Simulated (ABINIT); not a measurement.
**Several settings converged on InAs (F-43m, 2 atoms in the cell)**

```xyz
2
Lattice="0.0000 3.0209 3.0209 3.0209 0.0000 3.0209 3.0209 3.0209 0.0000" Properties=species:S:1:pos:R:3 pbc="T T T"
In     0.0000     0.0000     0.0000
As     1.5105     1.5105     1.5105
```

Base method: LDA (PW92), norm-conserving pseudopotentials (PseudoDojo nc-sr-04 LDA standard) (plane waves; ABINIT).

Base settings: pseudos = [In.upf, As.upf]; ecut = 40 Ha; occopt = 3; tsmear = 0.05 eV; ngkpt = 3 3 3; nshiftk = 1; shiftk = 0 0 0; potentials = PseudoDojo nc-sr-04 LDA standard; nband = 19; kptopt = 1.

**Zone-centre phonons against the cutoff**

In this ladder: tolvrs = default; prtwf = default; prtden = default; istwfk = *1; tolvrs1 = 1e-16; ndtset = 2; prtwf1 = 1; getwfk2 = 1; kptopt2 = 2.

The mesh stays at the base's, so the ladder's end is converged at best in this setting alone.

Frequencies are those of the unrelaxed cell, without the LO-TO term of polar crystals.

Only quantities that move along the ladder and can be compared are tabulated.

```tsv
ecut	highest zone-centre frequency (cm⁻¹)
20 Ha	235.7
24 Ha	177.9
28 Ha	184.7
34 Ha	184.4
40 Ha	184.4
48 Ha	184.4
60 Ha	184.4
```

Coarsest ecut that holds the highest zone-centre frequency within 2 cm⁻¹ of the last step, with all finer ones: 28 Ha; the step before is off by 6.5 cm⁻¹.

**Zone-centre phonons against the SCF threshold**

In this ladder: tolvrs = default; prtwf = default; prtden = default; istwfk = *1; ndtset = 2; prtwf1 = 1; getwfk2 = 1; kptopt2 = 2; nqpt2 = 1.

The mesh stays at the base's, so the ladder's end is converged at best in this setting alone.

Frequencies are those of the unrelaxed cell, without the LO-TO term of polar crystals.

Only quantities that move along the ladder and can be compared are tabulated.

| toldfe1 | highest zone-centre frequency (cm⁻¹) |
|---|---|
| 3.7e-05 Ha | 193.0 |
| 3.7e-07 Ha | 184.3 |
| 3.7e-09 Ha | 184.4 |
| 3.7e-11 Ha | 184.4 |
| 3.7e-13 Ha | 184.4 |

Coarsest toldfe1 that holds the highest zone-centre frequency within 5 cm⁻¹ of the last step, with all finer ones: 3.7e-07 Ha; the step before is off by 8.6 cm⁻¹.

**The force threshold of a relaxation**

On InAs (R3m, 2 atoms in the cell): one atom moved by 0.15 angstrom.

In this ladder: ionmov = 22; ntime = 40.

The mesh stays at the base's, so the ladder's end is converged at best in this setting alone.

Only quantities that move along the ladder and can be compared are tabulated.

| tolmxf | free energy less the last step's (meV/atom) | largest force left (eV/Å) | relaxation steps |
|---|---|---|---|
| 0.00389 Ha/bohr | 0.61 | 0.1236 | 3 |
| 0.00194 Ha/bohr | 0.61 | 0.1236 | 3 |
| 0.000972 Ha/bohr | 0.03 | 0.0284 | 4 |
| 0.000583 Ha/bohr | 0.03 | 0.0284 | 4 |
| 0.000389 Ha/bohr | 0.03 | 0.0284 | 4 |
| 9.72e-05 Ha/bohr | 0.00 | 0.0021 | 5 |
| 1.94e-05 Ha/bohr | 0.00 | 0.0000 | 6 |

Coarsest tolmxf that holds the largest force left within 0.005 eV/Å of the last step, with all finer ones: 9.72e-05 Ha/bohr; the step before is off by 0.028 eV/Å.

Coarsest tolmxf that holds the free energy within 0.05 meV/atom of the last step, with all finer ones: 0.000972 Ha/bohr; the step before is off by 0.61 meV/atom.

Two neighbours can agree and both be off: 0.00389 Ha/bohr and 0.00194 Ha/bohr differ by 0.00 meV/atom in the free energy, yet lie about 0.61 meV/atom from the last step.

On the base run: the starting cell has typed, rounded lattice constants, without a prior relaxation at this level. Its lattice was rescaled by up to half a per cent. The run gives no clean gap (levels at the Fermi energy touch, overlap or are partly filled at this smearing), which alone does not show that the compound is a metal. Without a gap this mesh is coarse (it stands for a supercell whose shortest vector is 13 Å).
